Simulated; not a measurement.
Consider CuAu (space group P4/mmm, No. 123; a = 2.8694 Å, c = 3.6452 Å; relaxed with 0.1 eV smearing). Axes: x, y, z lie along a, b, c of the conventional cell.

Method: PBE, PAW, 420 eV (no SOC).

Before the change:

| Quantity | Value |
|---|---|
| Shortest interatomic distance | 5.154 bohr |

Now apply this change: a pure shear with ε_xz = ε_zx = 0.0114; the atoms relax in the strained cell.

### Question
Predict the new stress, energy relative to the base and shortest interatomic distance.

### Answer
The stress (xx, yy, zz, yz, xz, xy; compression positive) amounts to (0.1, 0.1, 0.1, 0.0, -1.3, 0.0) GPa; the energy grows by 1.4 meV/atom; the shortest interatomic distance decreases by 0.041 bohr to 5.113 bohr.

No phonon test of stability was made. The final runs are not spin-polarised.
